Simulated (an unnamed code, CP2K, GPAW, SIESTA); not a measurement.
BaSn3Pd (I4mm, 5 atoms in the cell) computed with different codes at matched settings

Self-consistent single point.

```
CELL_PARAMETERS angstrom
     -2.46837     2.46837     5.63511
      2.46837    -2.46837     5.63511
      2.46837     2.46837    -5.63511
ATOMIC_POSITIONS crystal
  Ba 0.99999 0.99999 0.00000
  Sn 0.24954 0.74954 0.50000
  Sn 0.74954 0.24954 0.50000
  Sn 0.41256 0.41256 0.00000
  Pd 0.65038 0.65038 0.00000
```

Shared settings, as the unnamed code writes them: kpoints.mp_grid.grid = 5 5 5; scf.occupations.method = fermi_dirac; scf.occupations.width = 0.05 eV. Potentials and cutoffs stand in the table.

```tsv
code	model	pressure (GPa)	largest force (eV/Å)	cutoff
GPAW	PBEsol, GPAW PAW datasets PBEsol (made by gpaw-setup)	-2.08	0.039	600 eV
CP2K	PBEsol, GPW, TZVP-MOLOPT-SR-GTH basis, GTH-PBE potentials (GTH_POTENTIALS)	0.50	0.227	grid 500 Ry
unnamed code	PBEsol, PAW files made with PBE	-2.14	0.065	420 eV
SIESTA	GGA PBEsol, numerical atomic orbitals DZP, PseudoDojo PBEsol standard norm-conserving potentials (rewritten from UPF to PSML)	1.71	0.163	grid 350 Ry
```

Size of the force on each atom (eV/Å): Sizes of forces hide their directions.

```
code      Ba1    Sn2    Sn3    Sn4    Pd5
------  -----  -----  -----  -----  -----
GPAW    0.025  0.011  0.011  0.039  0.008
CP2K    0.016  0.073  0.073  0.227  0.096
unnamed  0.034  0.016  0.016  0.065  0.000
SIESTA  0.163  0.017  0.017  0.012  0.140
```

On the unnamed code's run: spin polarisation is off.

The spread over the programs that give each value: pressure within 3.85 GPa; largest force within 0.188 eV/Å.

CP2K and SIESTA use small atom-centred bases, whose incompleteness enters pressures, forces and empty levels differently from a plane-wave cutoff. The unnamed code's pressure is given at a fixed set of plane waves, as the other plane-wave codes print theirs. In the pressure, CP2K (by 2.61) and SIESTA (by 3.81) lie more than 1 GPa from the median of the plane-wave programs. In the force vectors, CP2K (by 0.175) and SIESTA (by 0.193) lie more than 0.08 eV/Å from the median of the plane-wave programs.

The starting cell comes from a database of computed structures (which also holds hypothetical and non-ambient phases and stackings), without a prior relaxation at this level.

Left out of this page: ABINIT (with a known weakness of the program); FLEUR (not drawn, or without a comparable value).

Keys are those of the unnamed code.
